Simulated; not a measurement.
Si is taken in the cubic space group Fd-3m, origin choice 1 (No. 227), the diamond structure, Pearson symbol cF8. Cell: a = 5.189 Å, b = 5.189 Å, c = 5.189 Å, α = 90.00°, β = 90.00°, γ = 90.00°. Si on 8b is coordinated by 4 Si at 2.247 Å (tetrahedral). (Neighbours: up to the widest gap in distance over summed covalent radii, below 1.35, at either atom.)
(The calculation used a cell of 2 atoms; values per cell refer to that cell.)

At this level the gap is small or closed, and a narrow smearing was used. The pressure is 15 GPa. The structure is held there; whether it is the stable one at that pressure was not tested.

### Question
By how much do the lattice constants and the volume change from 300 K to 575 K (the quasi-harmonic free energy, LDA density-functional theory (plane waves, PAW)), and how far does the bulk modulus soften?

### Answer
a by -0.06 %, the volume by -0.18 %; B_T goes from 145 to 136 GPa. No phase change or melting is allowed for: the numbers belong to this structure as given.

The program is an electronic-structure code.
